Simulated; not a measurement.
System: interstitial Cu in rock-salt TiN (neutral cell). The step: a direct hop of Cu from one interstitial void to the next, while the host atoms around it relax; the atom moves 2.12 Å along (0.50, 0.00, 0.00) of the unit cell; the moving atom starts with neighbours 4 N at 1.92; 4 Ti at 2.20 Å and ends with 4 N at 1.92; 4 Ti at 2.20 Å. DFT values are from the program (plane-wave PAW, 420 eV unless said) in a cell of 64 host sites, spin-restricted, static, with no finite-size correction. Sites that were not tried may lie lower. For the PBE band: the saddle point's order was not checked, and it lies on a symmetry element of the cell, where a band can be held.

```csv
Level,Forward barrier (eV)
"PBE, a 3×3×3 k-point mesh shifted by half a step, band relaxed",1.43
"PBE, a 4×4×4 k-point mesh shifted by half a step, same geometries",1.46
```

The program is an electronic-structure code.
